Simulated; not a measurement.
System: L1₂ (Cu3Au-type) Pt3Co. Method: r²SCANh (plane waves, PAW).

Numerical settings: plane-wave cutoff 520 eV, 8×8×8 k mesh, Fermi–Dirac smearing 0.05 eV, spin-polarised with parallel moments, scalar-relativistic PAW data made under PBE.

Properties against volume:

```tsv
V (Å³/atom)	P (GPa)	moment (μB per cell of 4 atoms)
13.752	14.86	2.93
14.119	7.00	3.02
14.476	0.43	3.06
14.838	-5.29	3.09
15.200	-10.17	3.12
```

The program is a quantum-chemistry and plane-wave code.
